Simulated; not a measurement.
Start from SrTiO₃ in the cubic perovskite structure (space group Pm-3m, No. 221; a = 3.936 Å). Axes: x, y, z lie along the cube axes.

Calculations: PBE (PAW, no spin-orbit coupling).

Perturbation: compressive biaxial strain of 1.80 % in the plane normal to [001], as in epitaxy on a mismatched substrate; the out-of-plane cell vector and the atoms relax.

**Question.** Predict the new energy relative to the base.

**Answer.** The energy rises by 9.2 meV/atom.

**Question.** What does the calculation give for the out-of-plane strain after the change?

**Answer.** The out-of-plane strain amounts to +1.20 %.

Whether these cells are dynamically stable was not tested. The final runs are not spin-polarised. Many cubic perovskites are stable only at high temperature; tilts and polar distortions were not tested.
